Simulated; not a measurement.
Take Fe3Ge (space group P6_3/mmc, No. 194; a = 5.056 Å, c = 4.141 Å; ferromagnetic) as the base.

Calculations: DFT with PBEsol, PAW potentials and a 420 eV plane-wave cutoff, no spin-orbit coupling, earlier PAW set.

Base values:

The volume per atom is 11.46 Å³.

One thing is altered: Sb takes the place of Fe on all its sites; the structure is relaxed again.

Tabulated Pauling electronegativity and covalent radius: Fe 1.83, 1.32 Å; Sb 2.05, 1.39 Å.

Problem. Estimate the effect on the volume per atom.

Solution. The volume per atom rises by 13.01 Å³ to 24.47 Å³.

Other magnetic orders, which the real material may have, were not ruled out. Stability against distortions was not tested. For GeSb3 in this form, whether it has been made was not checked. Spin-polarised in the final run: base; the other runs are not.
